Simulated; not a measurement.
Results of PBEsol+SOC (PAW) for Na3SbSe4 (I-43m, No. 217, 8 atoms in the cell; start COD 7222865).

Settings: plane-wave cutoff 520 eV, 6×6×6 k mesh, Fermi–Dirac smearing 0.01 eV, PAW data made under PBE.

Cell (measured lattice):

```xyz
8
Lattice="-3.7505 3.7505 3.7505 3.7505 -3.7505 3.7505 3.7505 3.7505 -3.7505" Properties=species:S:1:pos:R:3 pbc="T T T"
Sb     0.0000     0.0000     0.0000
Se     1.4267     1.4267     1.4267
Se    -2.3238     2.3238     2.3238
Se     2.3238     2.3238    -2.3238
Se     2.3238    -2.3238     2.3238
Na     3.7505     0.0000     0.0000
Na     0.0000     3.7505     0.0000
Na     0.0000     0.0000     3.7505
```

### Question
Predict the band gap and direct gap at Γ.

### Answer

band gap: 1.10 eV (direct)
direct gap at Γ: 1.76 eV

Note: the file's cell can be that of a phase stable at another temperature; cell and atoms aren't relaxed at this level (largest force component 0.23 eV/Å).

Static lattice: no zero-point or thermal effects.

It cost about 13 core-minutes (a rough figure) of CPU time.

The program is an electronic-structure code.
